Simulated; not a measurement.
Consider Te (space group P3_121, No. 152; made of chains).

```
Te
1.0
    4.52111     0.00000     0.00000
   -2.26056     3.91540     0.00000
    0.00000     0.00000     5.95492
Te
3
Direct
  0.26812   0.00000   0.33333
  0.00000   0.26812   0.66667
  0.73188   0.73188   0.00000
```

Cartesian axes are those of the cell as printed.

The values are results of PBE/PAW, no SOC, earlier PAW set, not measurements.

Base values:

| Item | Result |
|---|---|
| Band gap | 0.23 eV |
| Electron mass | 0.046, 0.046, 0.065 mₑ (at H) |
| Pressure | 0.00 GPa |

One thing is altered: the cell is stretched by 0.72 % along z with no lateral relaxation; the atoms relax in the strained cell.

How does this affect the band gap, electron mass and pressure?

The band gap shrinks by 0.03 eV to 0.20 eV; the electron mass (principal values) becomes 0.041, 0.041, 0.065 mₑ (at H) (base: 0.046, 0.046, 0.065 mₑ (at H)); the pressure (mean of the normal stresses, compression positive) goes from zero to -0.24 GPa.

Spin-orbit coupling, missing from the scalar runs, can matter with Te. Effective masses come from finite differences of ±0.01 Å⁻¹. Stability against distortions was not tested. No dispersion term is included, though the crystal is made of layers, chains or molecules, so its spacings can come out too wide. A zero or small gap of Te can be the functional's error rather than a property of the material.
